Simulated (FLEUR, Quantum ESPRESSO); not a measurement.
A Quantum ESPRESSO input for a self-consistent single point of CaF2 (P1, 3 atoms in the cell) (DFT, PBE, plane waves, PSlibrary ultrasoft (PBE) pseudopotentials):

```fortran
&CONTROL
 calculation = 'scf'
 prefix = 'scf'
 outdir = './tmp/'
 pseudo_dir = './'
 verbosity = 'high'
 tprnfor = .true.
 tstress = .true.
/
&SYSTEM
 ibrav = 0
 celldm(1) = 7.3899769373
 nat = 3
 ntyp = 2
 ecutwfc = 55
 ecutrho = 330
 occupations = 'smearing'
 smearing = 'fermi-dirac'
 degauss = 0.000734986
/
&ELECTRONS
 conv_thr = 1.0d-9
 mixing_beta = 0.3
/
ATOMIC_SPECIES
Ca    40.0780  Ca.pbe-spn-rrkjus_psl.1.0.0.UPF
F     18.9984  F.pbe-n-rrkjus_psl.1.0.0.UPF
ATOMIC_POSITIONS {angstrom}
Ca    0.0033486778   -0.0730653288    0.0332876822
F     1.3829430913    1.3873314906    1.3608379466
F     4.1441422310    4.2161678381    4.1363083712
K_POINTS {automatic}
8 8 8  0 0 0
CELL_PARAMETERS {alat}
   0.0000000000     0.7071067812     0.7071067812
   0.7071067812     0.0000000000     0.7071067812
   0.7071067812     0.7071067812     0.0000000000
```

Write the same calculation as an input for FLEUR.

This is the input that was run; spellings and numerical settings could be chosen otherwise.

Input of the input generator:

```
scf CaF2
&input film=f /
0.0000000000 0.7071067812 0.7071067812
0.7071067812 0.0000000000 0.7071067812
0.7071067812 0.7071067812 0.0000000000
7.3899769373
1.0 1.0 1.0

3
20 -0.0077980000 0.0198360000 -0.0186250000
9 0.2468570000 0.2452700000 0.2548510000
9 0.7609410000 0.7348940000 0.7637740000

&comp jspins=1 /
&kpt div1=8 div2=8 div3=8 gamma=t /
&end /
```

```xml
<?xml version="1.0" encoding="UTF-8" standalone="no"?>
<fleurInput fleurInputVersion="0.39">
   <comment>
      scf CaF2                                                                                            
   </comment>
   <calculationSetup>
      <cutoffs Kmax="4.0" Gmax="12.0" GmaxXC="12.0" numbands="0"/>
      <scfLoop itmax="60" minDistance="0.00001" maxIterBroyd="15" imix="Anderson" alpha="0.05" precondParam="0.0" spinf="2.0"/>
      <coreElectrons ctail="T" frcor="F" kcrel="0" coretail_lmax="0"/>
      <xcFunctional name="pbe" relativisticCorrections="F"/>
      <magnetism jspins="1"/>
      <soc l_soc="F" theta="0.0" phi="0.0" spav="F"/>
      <expertModes spex="0" secvar="F"/>
      <geometryOptimization l_f="T" forcealpha="1.0" forcemix="BFGS" epsdisp="0.00001" epsforce="0.00001"/>
      <ldaU l_linMix="F" mixParam="0.05" spinf="1.0"/>
   </calculationSetup>
   <cell>
      <bzIntegration valenceElectrons="24.0" mode="hist" fermiSmearingEnergy="0.00036749">
         <kPointListSelection listName="default-1"/>
         <!-- k-points included here -->
         <xi:include xmlns:xi="http://www.w3.org/2001/XInclude" href="kpts.xml"> </xi:include>
      </bzIntegration>
      <!-- symmetry operations included here -->
      <xi:include xmlns:xi="http://www.w3.org/2001/XInclude" href="sym.xml"> </xi:include>
      <bulkLattice scale="1.0">
         <bravaisMatrix>
            <row-1>    0.0000000000000000     5.2255028052764372     5.2255028052764372</row-1>
            <row-2>    5.2255028052764372     0.0000000000000000     5.2255028052764372</row-2>
            <row-3>    5.2255028052764372     5.2255028052764372     0.0000000000000000</row-3>
         </bravaisMatrix>
      </bulkLattice>
   </cell>
   <atomSpecies>
      <species name="Calcium (Ca)" element="Ca" atomicNumber="20">
         <mtSphere radius="2.68" gridPoints="925" logIncrement="0.013"/>
         <atomicCutoffs lmax="10" lnonsphr="8"/>
         <electronConfig flipSpins="F">
            <coreConfig>(1s1/2) (2s1/2) (2p1/2) (2p3/2)</coreConfig>
            <valenceConfig>(3s1/2) (3p1/2) (3p3/2) (4s1/2)</valenceConfig>
         </electronConfig>
         <energyParameters s="4" p="4" d="3" f="4"/>
         <lo type="SCLO" l="0" n="3" eDeriv="0"/>
         <lo type="SCLO" l="1" n="3" eDeriv="0"/>
      </species>
      <species name="Fluorine (F)" element="F" atomicNumber="9">
         <mtSphere radius="1.52" gridPoints="527" logIncrement="0.02"/>
         <atomicCutoffs lmax="6" lnonsphr="4"/>
         <electronConfig flipSpins="F">
            <coreConfig>(1s1/2)</coreConfig>
            <valenceConfig>(2s1/2) (2p1/2) (2p3/2)</valenceConfig>
            <stateOccupation state="(2p1/2)" spinUp="0.8333333333333" spinDown="0.8333333333333"/>
            <stateOccupation state="(2p3/2)" spinUp="1.6666666666667" spinDown="1.6666666666667"/>
         </electronConfig>
         <energyParameters s="2" p="2" d="3" f="4"/>
      </species>
   </atomSpecies>
   <atomGroups>
      <atomGroup species="Calcium (Ca)">
         <relPos label="                   1">-.0077980000 .0198360000 -.0186250000</relPos>
         <force calculate="T" relaxXYZ="TTT"/>
      </atomGroup>
      <atomGroup species="Fluorine (F)">
         <relPos label="                   2">.2468570000 .2452700000 .2548510000</relPos>
         <force calculate="T" relaxXYZ="TTT"/>
      </atomGroup>
      <atomGroup species="Fluorine (F)">
         <relPos label="                   3">-.2390590000 -.2651060000 -.2362260000</relPos>
         <force calculate="T" relaxXYZ="TTT"/>
      </atomGroup>
   </atomGroups>
   <output dos="F" band="F" slice="F">
      <checks vchk="F" cdinf="F"/>
      <bandDOS minEnergy="-.5*Htr" maxEnergy="0.5*Htr" sigma="0.015" storeEVData="T"/>
      <vacuumDOS vacdos="F" integ="F" star="F" nstars="0" locx1="0.0" locy1="0.0" locx2="0.0" locy2="0.0" nstm="0" tworkf="0.0"/>
      <unfoldingBand unfoldBand="F" supercellX="1" supercellY="1" supercellZ="1"/>
      <plotting iplot="0" polar="F">
         <plot TwoD="T" vec1="  1.0  0.0  0.0" vec2="  0.0  1.0  0.0" vec3="  0.0  0.0  1.0" zero="  0.0  0.0  0.0" file="plot"/>
      </plotting>
      <chargeDensitySlicing numkpt="0" minEigenval="0.0" maxEigenval="0.0" nnne="0" pallst="F"/>
      <specialOutput eonly="F"/>
      <magneticCircularDichroism mcd="F" energyLo="-10.0" energyUp="0.0"/>
   </output>
  <!-- We include the file relax.xml here to enable relaxations (see documentation) -->
  <xi:include xmlns:xi="http://www.w3.org/2001/XInclude" href="relax.xml"> <xi:fallback/> </xi:include>
</fleurInput>
```

Basis, cutoffs, solver keys and any potentials are the target program's own. This input uses DFT, PBE, all-electron FLAPW (FLEUR), scalar-relativistic valence.

The starting cell has typed, rounded lattice constants, without a prior relaxation at this level. Its lattice was rescaled by a random factor within 2.5 % of one. For this run, on top of that: atoms moved at random.
